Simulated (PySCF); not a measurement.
PySCF 2.14.0, PBE/def2-svp, df: Cr(O)2(F)(Me) ([CH3][Cr](=[O])(=[O])[F]), 8 atoms. The geometry is a generated start, not checked to be a minimum at this level.

- task: energy
- method: pbe
- basis: def2-svp
- two-electron scheme: density fitting
- mol.max_memory: 3000 MB
- mf.max_cycle: 100
- mf.init_guess: minao (default)
- mf.DIIS: CDIIS (default)
- mf.diis_space: 8 (default)
- mf.conv_tol: 1e-09 (default)
- mf.grids.level: 3 (default)
- basis functions: 102
- grid points: 106872

```xyz
8

Cr     0.6963    -0.8608     0.1839
O      1.7424    -0.4165    -0.8567
O      0.9831    -0.4841     1.6508
F     -0.3266    -2.1140    -0.1603
C     -0.6019     0.7673    -0.1590
H     -0.1182     1.7175     0.0537
H     -1.4679     0.6475     0.4940
H     -0.9072     0.7432    -1.2064
```

Charge 0 and multiplicity 1 are set for this test and not shown to be the ground state.

One run each on 2 threads, 1 BLAS thread. Values of level_shift (Hartree) tried: 0 (default), 0.1, 0.3, 1.

### Question
Predict the course of the Fock builds along this series.

### Answer
Fewest Fock builds, within one of each other: 0 (default) with 16, 0.1 with 16. The count rises to 31 at 0.3. The run ends without SCF convergence in 100 cycles at 1.

| level_shift (Hartree) | Fock builds | end |
|---|---|---|
| 0 (default) | 16 | same solution |
| 0.1 | 16 | same solution |
| 0.3 | 31 | same solution |
| 1 | 65 | no convergence |
